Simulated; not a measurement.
Start of a relaxation of La 10H (hcchhhcchh) (a stacking that need not occur in nature):

```xyz
10
Lattice="3.7356 0.0000 0.0000 -1.8678 3.2351 0.0000 0.0000 0.0000 30.5007" Properties=species:S:1:pos:R:3 pbc="T T T"
La     0.0000     0.0000     0.0000
La     0.0000     4.3134     3.0501
La     0.0000     2.1567     6.1002
La     0.0000     0.0000     9.1502
La     0.0000     2.1567    12.2003
La     0.0000     0.0000    15.2504
La     0.0000     2.1567    18.3004
La     0.0000     4.3134    21.3505
La     0.0000     0.0000    24.4006
La     0.0000     4.3134    27.4507
```

The numbers are results of PBE (plane waves to 420 eV, PAW), not measurements. Spin–orbit coupling is left out. Its k-point mesh 21×21×2, Fermi–Dirac width 0.05 eV.

Held fixed: nothing of the cell; free forces relaxed under 0.01 eV/Å.

Question: What does it relax into, and how much energy is released?

Answer: The energy falls by 0.012 eV, and the end has space group P6_3/mmc, which the start had and the run cannot lower.

```xyz
10
Lattice="3.7584 0.0000 0.0000 -1.8792 3.2548 0.0000 0.0000 0.0000 30.5242" Properties=species:S:1:pos:R:3 pbc="T T T"
La     0.0000     0.0000     0.0166
La     0.0000     4.3398     3.0830
La     0.0000     2.1699     6.0743
La     0.0000     0.0000     9.1407
La     0.0000     2.1699    12.2097
La     0.0000     0.0000    15.2787
La     0.0000     2.1699    18.3451
La     0.0000     4.3398    21.3364
La     0.0000     0.0000    24.4028
La     0.0000     4.3398    27.4718
```
